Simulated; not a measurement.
A periodic model of amorphous Ti20O43B2:

```
CELL_PARAMETERS angstrom
      9.06881     0.14921     0.05683
      0.14921     9.51574    -0.36407
      0.05683    -0.36407     9.26833
ATOMIC_POSITIONS crystal
  Ti 0.03434 0.78289 0.11418
  Ti 0.14168 0.45235 0.23141
  Ti 0.29013 0.02503 0.64711
  Ti 0.04726 0.22868 0.88861
  Ti 0.35032 0.44049 0.98982
  Ti 0.26720 0.47362 0.62522
  Ti 0.94458 0.14269 0.22053
  Ti 0.32314 0.02732 0.27496
  Ti 0.97150 0.37571 0.49301
  Ti 0.32631 0.87099 0.95607
  Ti 0.59796 0.42759 0.69436
  Ti 0.56122 0.14999 0.07724
  Ti 0.52814 0.23240 0.43809
  Ti 0.69524 0.55504 0.38180
  Ti 0.79403 0.16394 0.62187
  Ti 0.67181 0.66515 0.99227
  Ti 0.99774 0.55565 0.84963
  Ti 0.42507 0.71263 0.22454
  Ti 0.76021 0.74958 0.63761
  Ti 0.71852 0.93269 0.31880
  O  0.53866 0.89599 0.24778
  O  0.73671 0.95805 0.68365
  O  0.59071 0.23167 0.66421
  O  0.64307 0.04805 0.91782
  O  0.17388 0.42998 0.42735
  O  0.92210 0.67887 0.70369
  O  0.68044 0.08089 0.45130
  O  0.06484 0.62517 0.21859
  O  0.25060 0.66109 0.62517
  O  0.19792 0.88268 0.53633
  O  0.20390 0.33539 0.04787
  O  0.17386 0.57729 0.92110
  O  0.26248 0.83553 0.19264
  O  0.93850 0.18330 0.46911
  O  0.97835 0.33561 0.25485
  O  0.39927 0.45367 0.78770
  O  0.14498 0.09151 0.28039
  O  0.73545 0.11976 0.18886
  O  0.38396 0.91652 0.77308
  O  0.44493 0.19353 0.25994
  O  0.00409 0.12472 0.03793
  O  0.43547 0.39408 0.53098
  O  0.63635 0.62842 0.19716
  O  0.45825 0.71905 0.00478
  O  0.07974 0.41901 0.67700
  O  0.88227 0.53894 0.42692
  O  0.66676 0.51439 0.87498
  O  0.34302 0.53197 0.17923
  O  0.20999 0.16652 0.76236
  O  0.80654 0.36955 0.63334
  O  0.65114 0.37328 0.36474
  O  0.91868 0.14347 0.76660
  O  0.37973 0.03552 0.05846
  O  0.63069 0.59456 0.58796
  O  0.67140 0.79883 0.84019
  O  0.91577 0.91178 0.22506
  O  0.74641 0.78819 0.43938
  O  0.88374 0.68874 0.00389
  O  0.12744 0.85874 0.95800
  O  0.38413 0.72194 0.41993
  O  0.94470 0.39686 0.92849
  O  0.51262 0.31726 0.01305
  O  0.38148 0.08730 0.48244
  B  0.68051 0.94276 0.81995
  B  0.27656 0.75600 0.52520
```

Methods: PBE, scalar-relativistic without spin-orbit coupling; r2SCAN, scalar-relativistic without spin-orbit coupling; HSE06, scalar-relativistic without spin-orbit coupling. Neutral PBE cell, which sets geometry, pressure and energy: sampling: a 2×2×2 Γ-centred mesh; Fermi-Dirac width 0.02 eV; no spin polarisation. Exact exchange is cut at the faces of this 9 Å cell, which leaves hybrid gaps a finite-size error.

A CHGNet melt-quench gave the starting glass, which DFT then relaxed. O atoms were pushed apart under 1.9 Å during the dynamics, to hinder bonds among them. The hot cell started wider than the set density and was brought back towards it in steps. It is the lowest in DFT energy of 2 quenches. It is a model cell: composition and starting density were chosen by hand, and all elements were melted together. No dispersion term was used. Its density started from a set value of 3.47 and ended at 3.47 g/cm³. The simulated quench (nominally 300 K/ps over its main leg) is rapid and tends to freeze in more defects than a deposited or slowly cooled glass has. Values belong to this one cell and scatter from quench to quench. The volume was held where the preparation left it and the shape relaxed.

Task: Give the pressure, the energy against reference phases and the spacing of the highest filled and lowest empty levels.

Result: 
- Pressure on a 2×2×2 Γ-centred mesh: 23.1 kbar
- Largest force and stress component on that mesh (the relaxation ran on the zone centre alone): 0.13 eV/Å and 2.3 GPa
- Energy relative to anatase TiO2 + B2O3 (P3_121) (lowest mix at this level among the phases computed, not always the ambient ones): 0.141 eV/atom
- Level gap on a 2×2×2 Γ-centred mesh (PBE): 2.65 eV
- Level gap at the zone centre (PBE): 2.71 eV
- Level gap at the zone centre (r2SCAN): 3.05 eV
- Level gap at the zone centre (HSE06): 4.23 eV
- Distance between the nearest levels spread over more than a fifth of the atoms or a third of the atoms of their main element (six at least) (PBE, zone centre): 2.86 eV

Task: At PBE and the zone centre, how localised are the states just below and above the Fermi level (participation number: the atoms over which a state spreads)?

Result: The highest filled state is spread over 10.6 atoms' worth, largest on O38, with weights by element (charge in smoothed Voronoi cells) O 0.93, Ti 0.06, B 0.01. The lowest empty state is spread over 16.4 atoms' worth, largest on Ti18, with weights by element (charge in smoothed Voronoi cells) Ti 0.81, O 0.19, B 0.00.

At PBE the levels at the filled edge of the gap are localised (band-tail or defect states).

Cut-offs for bonds: Ti-Ti 3.12 Å, Ti-O 2.46 Å, Ti-B 2.49 Å, O-O 1.58 Å, O-B 1.80 Å, B-B 1.97 Å. Two cations that share two anions don't count as bonded, nor two that share one unless they lie closer than Ti-Ti 3.04 Å, Ti-B 2.42 Å, B-B 1.80 Å.

Added carriers, by PBE, scalar-relativistic without spin-orbit coupling on the zone centre alone. Charged cells keep the cell fixed and stand in a uniform background, with no image correction, at a width of 0.01 eV; where the count is odd the moment is locked at 1 μB, unless the neutral cell bore moments. Each starts from the undistorted neutral geometry alone. PBE's self-interaction favours spread-out carriers, so it can miss traps that a hybrid finds.

Task: What happens at PBE when the cell takes an extra electron and the atoms relax?

Result: Relaxation lowers the charged cell by 0.07 eV. The largest moves are O60 0.05 Å, O30 0.05 Å, O59 0.04 Å, O50 0.04 Å. The level that holds the added charge spreads over 15.7 atoms' worth, most on Ti18 (weight 0.14): a carrier spread over the cell. No bond crosses its cut-off with a change of over 0.15 Å (metal-metal contacts aside). Made neutral again at that geometry, the cell lies +0.08 eV from the neutral start.

Task: What happens at PBE when the cell takes a hole and the atoms relax?

Result: Relaxation lowers the charged cell by 0.17 eV. The largest moves are O27 0.14 Å, Ti7 0.14 Å, Ti12 0.11 Å, O41 0.09 Å. The level that was emptied spreads over 4.0 atoms' worth, most on O38 (weight 0.46): a localised (trapped) carrier, which neighbours of that atom can share. No bond crosses its cut-off with a change of over 0.15 Å (metal-metal contacts aside). Made neutral again at that geometry, the cell lies +0.53 eV from the neutral start.
